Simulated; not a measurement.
## SnTe: response to strain

Start from SnTe in the rock salt structure (space group Fm-3m, No. 225; a = 6.370 Å). Axes: x, y, z lie along the cube axes.

Strains are applied to the cell and any free atomic positions relax.

Calculations: DFT with r2SCAN, PAW potentials and a 500 eV plane-wave cutoff, without spin-orbit coupling.

Candidates:
(a) uniaxial strain ε_zz = −3.00 %
(b) uniaxial strain ε_zz = −1.00 %
(c) uniaxial strain ε_zz = −1.50 %

Notes on the quantities. energy relative to the base: free energy F.

Task: Order them by energy relative to the base, highest first.

Result: (a) uniaxial strain ε_zz = −3.00 % (+13 meV/atom), (c) uniaxial strain ε_zz = −1.50 % (+3.0 meV/atom), (b) uniaxial strain ε_zz = −1.00 % (+1.3 meV/atom)

Whether these cells are dynamically stable was not tested. All final runs are without spin polarisation.
